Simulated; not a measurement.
**A computed series for Si: point defects**

Start from an 8-atom supercell of Si in the diamond structure (space group Fd-3m, No. 227) at its relaxed geometry.

```
CELL_PARAMETERS angstrom
     -5.43376     0.00000     0.00000
      0.00000     0.00000     5.43376
      0.00000     5.43376     0.00000
ATOMIC_POSITIONS crystal
  Si 0.50000 0.50000 0.50000
  Si 0.00000 0.50000 0.00000
  Si 0.00000 0.00000 0.50000
  Si 0.50000 0.00000 0.00000
  Si 0.25000 0.75000 0.75000
  Si 0.75000 0.75000 0.25000
  Si 0.75000 0.25000 0.75000
  Si 0.25000 0.25000 0.25000
```

One neutral defect a cell, atoms relaxed at fixed cell.

Level of theory: PBEsol, PAW, 420 eV (without spin-orbit coupling).

| change | largest displacement of a host atom from its site in the perfect cell | pressure |
|---|---|---|
| perfect supercell | – | 0.0 GPa |
| Mo on a Si site | 0.05 Å | 2.3 GPa |
| H interstitial (started 2.22 Å from the nearest host atom) | 0.11 Å | 0.7 GPa |
| Si vacancy, symmetric start | 0.05 Å | -4.6 GPa |
| H interstitial (started 2.35 Å from the nearest host atom) | 0.05 Å | 0.7 GPa |
| Si interstitial (started 2.35 Å from the nearest host atom) | … | … |

### Question
What belongs in the blanks?

### Answer

- Si interstitial (started 2.35 Å from the nearest host atom), largest displacement of a host atom from its site in the perfect cell: 0.06 Å
- Si interstitial (started 2.35 Å from the nearest host atom), pressure: 6.0 GPa

Other magnetic orders, which the real material may have, were not ruled out. In so small a cell the defect repeats every few ångströms: this is an ordered compound, not a dilute defect. A case with no gap was solved on a k-mesh chosen for an insulator, which is coarse for it. Defects with a symmetric start kept the site's symmetry and may sit on a saddle; the others started slightly shaken. Starting moments died away, wholly or in part, for H interstitial (started 2.22 Å from the nearest host atom), Si vacancy and H interstitial (started 2.35 Å from the nearest host atom); another magnetic solution may exist.
